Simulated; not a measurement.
System: Ta vacancy in Ta3N5 (Cmcm) (charge state -5). Computed with PBE, PAW (plane waves to 420 eV).

Settings: 96 host sites, the relaxed PBE lattice, the Γ point alone, smearing 0.01 eV, spin-restricted, no image-charge correction. No zero-point or tunnelling terms. Spin-orbit coupling is left out. The charge state is imposed; whether it is stable for some Fermi level was not computed. Forms of the defect that were not tried may lie lower. The start lies 0.40 eV above the lowest site run (PBE).

Barriers: single points on a 2×2×2 k-point mesh shifted by half a step at the bands' geometries (they differ from the bands' own by up to 0.24 eV, and are uncertain by about as much).

The step: a nearby Ta atom hops onto the vacant site. Atoms about the jump, Cartesian Å from the middle of the jump, before and after:

```json
[
 {"atom": "Ta1", "x0": "0.93", "y0": "1.12", "z0": "0.58", "x1": "-0.93", "y1": "-1.12", "z1": "-0.58"},
 {"atom": "N2", "x0": "-0.98", "y0": "0.85", "z0": "0.96", "x1": "-1.06", "y1": "0.48", "z1": "0.75"},
 {"atom": "N3", "x0": "1.06", "y0": "-0.49", "z0": "-0.75", "x1": "0.98", "y1": "-0.85", "z1": "-0.97"},
 {"atom": "N4", "x0": "-0.98", "y0": "-2.11", "z0": "1.42", "x1": "-0.96", "y1": "-2.11", "z1": "1.24"},
 {"atom": "N5", "x0": "1.00", "y0": "0.06", "z0": "2.61", "x1": "0.98", "y1": "-0.10", "z1": "2.76"},
 {"atom": "N6", "x0": "-0.98", "y0": "-3.20", "z0": "-1.22", "x1": "-1.05", "y1": "-3.07", "z1": "-1.22"},
 {"atom": "Ta7", "x0": "-0.98", "y0": "-0.58", "z0": "2.52", "x1": "-0.92", "y1": "-0.51", "z1": "2.52"},
 {"atom": "Ta8", "x0": "-0.98", "y0": "-3.79", "z0": "0.57", "x1": "-0.96", "y1": "-3.93", "z1": "0.58"},
 {"atom": "N9", "x0": "-3.01", "y0": "-0.49", "z0": "-0.75", "x1": "-2.95", "y1": "-0.63", "z1": "-0.82"},
 {"atom": "Ta10", "x0": "2.90", "y0": "-1.16", "z0": "-0.63", "x1": "2.88", "y1": "-1.12", "z1": "-0.58"},
 {"atom": "N11", "x0": "2.96", "y0": "-2.09", "z0": "1.23", "x1": "2.92", "y1": "-2.11", "z1": "1.24"},
 {"atom": "N12", "x0": "2.94", "y0": "0.63", "z0": "0.82", "x1": "3.01", "y1": "0.48", "z1": "0.75"},
 {"atom": "N13", "x0": "0.97", "y0": "-4.51", "z0": "0.78", "x1": "0.98", "y1": "-4.37", "z1": "0.80"},
 {"atom": "Ta14", "x0": "2.92", "y0": "-0.54", "z0": "2.60", "x1": "2.88", "y1": "-0.51", "z1": "2.52"},
 {"atom": "N15", "x0": "-0.98", "y0": "0.10", "z0": "-2.76", "x1": "-1.00", "y1": "-0.07", "z1": "-2.61"},
 {"atom": "Ta16", "x0": "0.92", "y0": "0.51", "z0": "-2.52", "x1": "0.98", "y1": "0.58", "z1": "-2.52"}
]
```

Q: Give the saddle-point geometry and the barrier.

A: 
```
atom      x      y      z
----  -----  -----  -----
Ta1   -0.06  -1.03   0.43
N2    -1.12   0.46   0.81
N3     1.14  -0.86  -1.10
N4    -1.21  -2.22   1.50
N5     0.82  -0.51   2.29
N6    -0.71  -3.06  -1.08
Ta7   -1.18  -0.56   2.88
Ta8   -0.99  -3.93   0.65
N9    -3.01  -0.52  -0.85
Ta10   3.04  -1.16  -0.67
N11    2.99  -2.11   1.16
N12    3.03   0.50   0.70
N13    0.99  -4.33   0.87
Ta14   2.79  -0.53   2.40
N15   -0.97   0.12  -2.76
Ta16   0.98   0.59  -2.52
```
It lies 4.22 eV above the start and 4.22 eV above the end. The saddle point's order was not checked.
